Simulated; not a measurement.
Cubic perovskite BaZrO₃, treated with r²SCAN (plane waves, PAW).

Numerical settings: plane-wave cutoff 560 eV, 8×8×8 k mesh, Fermi–Dirac smearing 0.01 eV, scalar-relativistic PAW data made under PBE.

Energies at three volumes about the minimum:

```csv
V (Å³/atom),E − E_lowest (meV/atom)
14.574,3.15
14.871,0.00
15.168,2.91
```

### Question
Fit a parabola by hand: where is the minimum, what lattice constant follows, and what is the bulk modulus?

### Answer
Slopes: (0.00 − 3.15)/(14.871 − 14.574) = -10.606 and (2.91 − 0.00)/(15.168 − 14.871) = 9.798 meV/Å³. Curvature E″ = 2 × (9.798 − (-10.606))/(15.168 − 14.574) = 68.700 meV/Å⁶. From the middle of the first interval, the slope vanishes at V0 = 14.7225 − (-10.606)/68.700 = 14.877 Å³/atom. B = V0 E″ = 14.877 × 68.700 meV/Å³ × 0.1602 GPa per meV/Å³ = 164 GPa. With 5 atoms in the cube, a = (5 × 14.877)^(1/3) = 4.206 Å. The full Birch–Murnaghan fit to all volumes gives V0 = 14.871 Å³/atom and B0 = 163 GPa.

Measured, for comparison: bulk modulus 189 GPa (temperature not stated, no zero-point or thermal correction; as tabulated in Sepliarsky et al. (2023), arXiv:2212.03924); lattice constant a 4.191 Å (temperature not stated, no zero-point or thermal correction; as tabulated in Evaestov et al. (2010), arXiv:1010.1170). Computed less measured: bulk modulus -14 %.

Note: the relaxation could not lower the start's symmetry, so the cell can be a saddle point above a distorted one.

The program is an electronic-structure code.
